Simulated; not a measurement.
Start of a relaxation of (BeS)7/(BeSe)7 zinc blende (110) superlattice on BeSe:

```yaml
crystal:
  lattice:
    - [3.66152, 0.00000, 0.00000]
    - [0.00000, 5.17795, 0.00000]
    - [0.00000, 0.00000, 24.32682]
  atoms:
    - { symbol: Be, position: [0.00000, 0.00000, 0.00000] }
    - { symbol: S, position: [0.50000, 0.25000, 0.00000] }
    - { symbol: Be, position: [0.50000, 0.50000, 0.06760] }
    - { symbol: S, position: [0.00000, 0.75000, 0.06760] }
    - { symbol: Be, position: [0.00000, 0.00000, 0.13520] }
    - { symbol: S, position: [0.50000, 0.25000, 0.13520] }
    - { symbol: Be, position: [0.50000, 0.50000, 0.20280] }
    - { symbol: S, position: [0.00000, 0.75000, 0.20280] }
    - { symbol: Be, position: [0.00000, 0.00000, 0.27040] }
    - { symbol: S, position: [0.50000, 0.25000, 0.27040] }
    - { symbol: Be, position: [0.50000, 0.50000, 0.33800] }
    - { symbol: S, position: [0.00000, 0.75000, 0.33800] }
    - { symbol: Be, position: [0.00000, 0.00000, 0.40560] }
    - { symbol: S, position: [0.50000, 0.25000, 0.40560] }
    - { symbol: Be, position: [0.50000, 0.50000, 0.47703] }
    - { symbol: Se, position: [0.00000, 0.75000, 0.47703] }
    - { symbol: Be, position: [0.00000, 0.00000, 0.55229] }
    - { symbol: Se, position: [0.50000, 0.25000, 0.55229] }
    - { symbol: Be, position: [0.50000, 0.50000, 0.62754] }
    - { symbol: Se, position: [0.00000, 0.75000, 0.62754] }
    - { symbol: Be, position: [0.00000, 0.00000, 0.70280] }
    - { symbol: Se, position: [0.50000, 0.25000, 0.70280] }
    - { symbol: Be, position: [0.50000, 0.50000, 0.77806] }
    - { symbol: Se, position: [0.00000, 0.75000, 0.77806] }
    - { symbol: Be, position: [0.00000, 0.00000, 0.85331] }
    - { symbol: Se, position: [0.50000, 0.25000, 0.85331] }
    - { symbol: Be, position: [0.50000, 0.50000, 0.92857] }
    - { symbol: Se, position: [0.00000, 0.75000, 0.92857] }
```

The numbers are results of PBE (plane waves to 420 eV, PAW), not measurements. Scalar-relativistic, without spin–orbit coupling. Its k-point mesh 7×5×1, Fermi–Dirac width 0.01 eV.

Held fixed: cell quantities a, b, angles; free forces relaxed under 0.02 eV/Å.

**Question.** What does it relax into, and how much energy is released?

**Answer.** The energy falls by 0.160 eV, and the end has space group Pmm2, which the start had and the run cannot lower.

```yaml
crystal:
  lattice:
    - [3.66152, 0.00000, 0.00000]
    - [0.00000, 5.17795, 0.00000]
    - [0.00000, 0.00000, 24.61852]
  atoms:
    - { symbol: Be, position: [0.00000, 0.01128, 0.99853] }
    - { symbol: S, position: [0.50000, 0.25027, 0.99728] }
    - { symbol: Be, position: [0.50000, 0.50716, 0.06555] }
    - { symbol: S, position: [0.00000, 0.75268, 0.06585] }
    - { symbol: Be, position: [0.00000, 0.00570, 0.13433] }
    - { symbol: S, position: [0.50000, 0.25284, 0.13415] }
    - { symbol: Be, position: [0.50000, 0.50565, 0.20280] }
    - { symbol: S, position: [0.00000, 0.75266, 0.20280] }
    - { symbol: Be, position: [0.00000, 0.00570, 0.27127] }
    - { symbol: S, position: [0.50000, 0.25284, 0.27145] }
    - { symbol: Be, position: [0.50000, 0.50716, 0.34006] }
    - { symbol: S, position: [0.00000, 0.75268, 0.33976] }
    - { symbol: Be, position: [0.00000, 0.01128, 0.40707] }
    - { symbol: S, position: [0.50000, 0.25027, 0.40832] }
    - { symbol: Be, position: [0.50000, 0.49097, 0.47825] }
    - { symbol: Se, position: [0.00000, 0.74727, 0.47979] }
    - { symbol: Be, position: [0.00000, 0.99486, 0.55434] }
    - { symbol: Se, position: [0.50000, 0.24588, 0.55380] }
    - { symbol: Be, position: [0.50000, 0.49567, 0.62832] }
    - { symbol: Se, position: [0.00000, 0.74554, 0.62857] }
    - { symbol: Be, position: [0.00000, 0.99574, 0.70280] }
    - { symbol: Se, position: [0.50000, 0.24571, 0.70280] }
    - { symbol: Be, position: [0.50000, 0.49567, 0.77728] }
    - { symbol: Se, position: [0.00000, 0.74554, 0.77704] }
    - { symbol: Be, position: [0.00000, 0.99486, 0.85126] }
    - { symbol: Se, position: [0.50000, 0.24588, 0.85180] }
    - { symbol: Be, position: [0.50000, 0.49097, 0.92736] }
    - { symbol: Se, position: [0.00000, 0.74727, 0.92581] }
```
